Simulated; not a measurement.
We consider SrSnO3 (Pm-3m, No. 221, 5 atoms in the cell; start mp-546973; a measured phase of this formula has another space group), described by LDA (plane waves, PAW).

Numerical settings: plane-wave cutoff 520 eV, 8×8×8 k mesh, Fermi–Dirac smearing 0.01 eV, scalar-relativistic PAW data made under PBE.

Cell (relaxed at this level):

```xyz
5
Lattice="4.0173 0.0000 0.0000 0.0000 4.0173 0.0000 0.0000 0.0000 4.0173" Properties=species:S:1:pos:R:3 pbc="T T T"
Sr     2.0086     2.0086     2.0086
Sn     0.0000     0.0000     0.0000
O      2.0086     0.0000     0.0000
O      0.0000     2.0086     0.0000
O      0.0000     0.0000     2.0086
```

### Question
Predict the band gap and bulk modulus B0.

### Answer

band gap: 1.72 eV (on the SCF k mesh)
bulk modulus B0: 172 GPa

Note: the relaxation could not lower the start's symmetry, so the cell can be a saddle point above a distorted one; the bulk modulus is −V dP/dV from two relaxed cells at ±2 % in volume.

Spin–orbit coupling is not included.

Static lattice: no zero-point or thermal effects.

The result took around 15 core-seconds (rough).

A start named mp-… is a Materials Project structure, which need not be a measured phase.

The program is a code for electronic structure.
